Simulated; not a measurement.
A15 Cr3Si was calculated with r²SCAN-D4 (PAW).

Settings: plane-wave cutoff 560 eV, 12×12×12 k mesh, Fermi–Dirac smearing 0.05 eV, no spin polarisation, scalar-relativistic PAW data made under PBE.

The volume scan:

| V (Å³/atom) | E − E_lowest (meV/atom) | P (GPa) |
|---|---|---|
| 10.485 | 37.96 | 19.19 |
| 10.708 | 16.25 | 12.11 |
| 10.931 | 3.91 | 5.73 |
| 11.154 | 0.00 | -0.02 |
| 11.377 | 3.70 | -5.20 |
| 11.600 | 14.25 | -9.87 |
| 11.823 | 30.98 | -14.08 |

### Question
Estimate the bulk modulus from the pressures at 10.931 and 11.377 Å³/atom, and compare it with a fit to all energies.

### Answer
B = −V dP/dV. Between V = 10.931 and 11.377 Å³/atom, dP/dV = (-5.20 − (5.73))/(11.377 − 10.931) = -24.5 GPa per Å³/atom; at the midpoint 11.154 Å³/atom this gives B ≈ 273 GPa. The third-order Birch–Murnaghan fit gives V0 = 11.153 Å³/atom, B0 = 273 GPa, B′ = 4.2, which lies within 1 % of that estimate.

Computed values are for the static lattice.

Cost on a shared machine: about 12 core-minutes (a rough figure).
